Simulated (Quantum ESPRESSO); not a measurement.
# Input and output of a self-consistent single point for SrNi2As2 (I4/mmm, 5 atoms in the cell) (Quantum ESPRESSO)

Method: LDA (PZ), PSlibrary PAW (LDA) pseudopotentials (plane waves; Quantum ESPRESSO 7.5).

Input as run:

```fortran
&control
    calculation = 'scf'
    prefix = 'sr(nias)2'
    outdir = './out'
    pseudo_dir = './'
    tprnfor = .true.
    tstress = .true.
/
&system
    ibrav = 7
    celldm(1) = 7.73583200
    celldm(3) = 2.6983793830
    nat = 5
    ntyp = 3
    ecutwfc = 50
    ecutrho = 350
    occupations = 'smearing'
    smearing = 'fermi-dirac'
    degauss = 0.0073499
/
&electrons
    conv_thr = 1.0d-9
    mixing_beta = 0.7
/
ATOMIC_SPECIES
Sr    87.6200  Sr.pz-spn-kjpaw_psl.1.0.0.UPF
Ni    58.6934  Ni.pz-n-kjpaw_psl.1.0.0.UPF
As    74.9216  As.pz-n-kjpaw_psl.1.0.0.UPF
ATOMIC_POSITIONS crystal
Sr    0.00000000    0.00000000    0.00000000
Ni   -0.50000000    0.25000000    0.75000000
Ni   -0.50000000    0.75000000    0.25000000
As    0.00000000    0.64527000    0.64527000
As    0.00000000    0.35473000    0.35473000
K_POINTS automatic
5 5 5  0 0 0
```

The program printed (abridged):

```
     file Sr.pz-spn-kjpaw_psl.1.0.0.UPF: wavefunction(s)  4P renormalized
     file Ni.pz-n-kjpaw_psl.1.0.0.UPF: wavefunction(s)  4S 3D renormalized
     G-vector sticks info
     --------------------
     sticks:   dense  smooth     PW     G-vecs:    dense   smooth      PW
     Sum        2397    1371    411                68891    29823    4881

     bravais-lattice index     =            7
     lattice parameter (alat)  =       7.7358  a.u.
     unit-cell volume          =     624.5887 (a.u.)^3
     number of atoms/cell      =            5
     number of atomic types    =            3
     number of electrons       =        40.00
     number of Kohn-Sham states=           24
     kinetic-energy cutoff     =      50.0000  Ry
     charge density cutoff     =     350.0000  Ry
     scf convergence threshold =      1.0E-09
     mixing beta               =       0.7000
     number of iterations used =            8  plain     mixing
     Exchange-correlation= SLA  PZ   NOGX NOGC
                           (   1   1   0   0   0   0   0)

     crystal axes: (cart. coord. in units of alat)
               a(1) = (   0.500000  -0.500000   1.349190 )
               a(2) = (   0.500000   0.500000   1.349190 )
               a(3) = (  -0.500000  -0.500000   1.349190 )

     reciprocal axes: (cart. coord. in units 2 pi/alat)
               b(1) = (  1.000000 -1.000000  0.000000 )
               b(2) = (  0.000000  1.000000  0.370593 )
               b(3) = ( -1.000000  0.000000  0.370593 )

     ./Sr.pz-spn-kjpaw_psl.1.0.0.UPF
     Pseudo is Projector augmented-wave + core cor, Zval = 10.0
     Shape of augmentation charge: PSQ
     Using radial grid of 1221 points,  6 beta functions with:
     Q(r) pseudized with 0 coefficients

     ./Ni.pz-n-kjpaw_psl.1.0.0.UPF
     Pseudo is Projector augmented-wave + core cor, Zval = 10.0
     Shape of augmentation charge: PSQ
     Using radial grid of 1195 points,  6 beta functions with:
     Q(r) pseudized with 0 coefficients

     ./As.pz-n-kjpaw_psl.1.0.0.UPF
     Pseudo is Projector augmented-wave + core cor, Zval =  5.0
     Shape of augmentation charge: PSQ
     Using radial grid of 1209 points,  4 beta functions with:
     Q(r) pseudized with 0 coefficients

     atomic species   valence    mass     pseudopotential
     Sr               10.00    87.62000     Sr( 1.00)
     Ni               10.00    58.69340     Ni( 1.00)
     As                5.00    74.92160     As( 1.00)

     16 Sym. Ops., with inversion, found

   Cartesian axes

     site n.     atom                  positions (alat units)
         1        Sr     tau(   1) = (   0.0000000   0.0000000   0.0000000  )
         2        Ni     tau(   2) = (  -0.5000000   0.0000000   0.6745948  )
         3        Ni     tau(   3) = (   0.0000000   0.5000000   0.6745948  )
         4        As     tau(   4) = (   0.0000000   0.0000000   1.7411833  )
         5        As     tau(   5) = (   0.0000000   0.0000000   0.9571961  )

     number of k points=    18  Fermi-Dirac smearing, width (Ry)=  0.0073
                       cart. coord. in units 2pi/alat
        k(    1) = (   0.0000000   0.0000000   0.0000000), wk =   0.0160000
        k(    2) = (  -0.2000000   0.0000000   0.0741186), wk =   0.1280000
        k(    3) = (  -0.4000000   0.0000000   0.1482371), wk =   0.1280000
   [... 15 lines left out ...]

     Dense  grid:    68891 G-vectors     FFT dimensions: (  72,  72,  72)

     Smooth grid:    29823 G-vectors     FFT dimensions: (  54,  54,  54)

     Initial potential from superposition of free atoms

     starting charge      39.9928, renormalised to      40.0000

     Self-consistent Calculation

     iteration #  1     ecut=    50.00 Ry     beta= 0.70
     Davidson diagonalization with overlap
     ethr =  1.00E-02,  avg # of iterations =  3.9

     total energy              =    -953.14515973 Ry
     estimated scf accuracy    <       1.44248107 Ry

     iteration #  2     ecut=    50.00 Ry     beta= 0.70
     Davidson diagonalization with overlap
     ethr =  3.61E-03,  avg # of iterations = 10.3

     total energy              =    -947.10947077 Ry
     estimated scf accuracy    <     103.60893878 Ry

     iteration #  3     ecut=    50.00 Ry     beta= 0.70
     Davidson diagonalization with overlap
     ethr =  3.61E-03,  avg # of iterations =  8.9

     total energy              =    -954.26204495 Ry
     estimated scf accuracy    <       0.13324887 Ry

   [... 20 blocks of this kind left out ...]

     iteration # 24     ecut=    50.00 Ry     beta= 0.70
     Davidson diagonalization with overlap
     ethr =  7.32E-11,  avg # of iterations =  1.3

     total energy              =    -954.27025905 Ry
     estimated scf accuracy    <       0.00000032 Ry

     iteration # 25     ecut=    50.00 Ry     beta= 0.70
     Davidson diagonalization with overlap
     ethr =  7.32E-11,  avg # of iterations =  3.8

     End of self-consistent calculation

          k = 0.0000 0.0000 0.0000 (  3687 PWs)   bands (ev):

   -25.4589  -7.5602  -7.4916  -7.4916  -3.0672  -0.8859   4.2206   6.0944
     6.0944   6.2125   6.4661   6.4661   6.8922   7.9997   8.2295   8.2320
     8.4853   8.4853   8.8175  10.5173  11.1139  11.1139  12.0722  12.5289

          k =-0.2000 0.0000 0.0741 (  3733 PWs)   bands (ev):

   -25.4554  -7.5842  -7.5479  -7.4831  -2.7552  -1.0141   4.5210   5.6180
     5.9843   6.0469   6.3628   6.4112   7.0470   7.9199   8.0764   8.1877
     8.2288   8.3079   9.2277   9.6406  10.7597  11.5765  12.1952  13.3154

   [... 16 blocks of this kind left out ...]

     the Fermi energy is     9.7093 ev

!    total energy              =    -954.27025908 Ry
     estimated scf accuracy    <          8.4E-10 Ry
     smearing contrib. (-TS)   =      -0.01003491 Ry
     internal energy E=F+TS    =    -954.26022418 Ry

     The total energy is F=E-TS. E is the sum of the following terms:
     one-electron contribution =     -80.68937128 Ry
     hartree contribution      =      78.60161762 Ry
     xc contribution           =    -123.59538807 Ry
     ewald contribution        =    -182.94701994 Ry
     one-center paw contrib.   =    -645.63006251 Ry

     convergence has been achieved in  25 iterations

     Forces acting on atoms (cartesian axes, Ry/au):

     atom    1 type  1   force =     0.00000000    0.00000000   -0.00000000
     atom    2 type  2   force =    -0.00000000    0.00000000    0.00000000
     atom    3 type  2   force =     0.00000000    0.00000000   -0.00000000
     atom    4 type  3   force =     0.00000000    0.00000000    0.00626327
     atom    5 type  3   force =     0.00000000    0.00000000   -0.00626327

     Total force =     0.008858     Total SCF correction =     0.000031

          total   stress  (Ry/bohr**3)                   (kbar)     P=      -61.30
  -0.00041623   0.00000000   0.00000000          -61.23        0.00        0.00
   0.00000000  -0.00041623  -0.00000000            0.00      -61.23       -0.00
   0.00000000  -0.00000000  -0.00041760            0.00       -0.00      -61.43

   JOB DONE.
```

The run converged in 25 iterations.

The starting cell comes from a database of computed structures (which also holds hypothetical and non-ambient phases and stackings), without a prior relaxation at this level. Its lattice was rescaled by up to half a per cent. Spin polarisation is off, so a magnetic state, if there is one, cannot be reached. With a pressure of about -6 GPa the cell is away from its equilibrium volume at this level.

Cost on one core of a shared machine: roughly 2 min.
